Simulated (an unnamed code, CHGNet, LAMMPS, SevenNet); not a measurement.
## Rutile RuO₂: properties by level of theory

Reference values: lattice constant a 4.497 Å (measured, room temperature, not corrected to a static lattice; as tabulated in Hiroi (2015), arXiv:1503.02262); lattice parameter c 3.105 Å (measured, room temperature, not corrected to a static lattice; as tabulated in Hiroi (2015), arXiv:1503.02262).

```tsv
level (code)	equilibrium lattice constant a (Å)	c axis length (Å)
ionic model grimes2000 (shell model, LAMMPS)	4.447	3.152
CHGNet 0.3.0	4.518	3.163
SevenNet-l3i5	4.544	3.139
LDA (unnamed code)	4.427	3.073
PBEsol (unnamed code)	4.466	3.092
r²SCAN (unnamed code)	[?]	[?]
```

Q: What belongs in the gaps?

A: 
- r²SCAN (unnamed code), equilibrium lattice constant a (Å): 4.480
- r²SCAN (unnamed code), c axis length (Å): 3.107

Differences from the reference values (errors of the level alone only where the reference is corrected to a static lattice):

```tsv
level	lattice constant a (%)	lattice parameter c (%)
ionic model grimes2000	-1.11	+1.51
CHGNet 0.3.0	+0.47	+1.87
SevenNet-l3i5	+1.05	+1.10
LDA	-1.56	-1.03
PBEsol	-0.69	-0.42
r²SCAN	-0.38	+0.06
```

Nearest: lattice constant a, not ranked (reference at room or unstated temperature); lattice parameter c, not ranked (reference at room or unstated temperature). Empirical potentials aren't ranked on values they can be fitted to.

Empirical potentials (ionic model grimes2000) are fitted to chosen data: where that held the value shown, agreement is built in, and what lay outside the fit can be far off. Machine-learned potentials (CHGNet 0.3.0, SevenNet-l3i5) are trained on DFT data: a solid inside that data is no test of them.

The unnamed code's density-functional and Hartree–Fock values are scalar-relativistic unless marked +SOC, with PAW data made under PBE.

The crystal itself was run without spin with LDA, PBEsol, r²SCAN; a magnetic state was not tried in these runs.

Differences are worked out from the printed values.
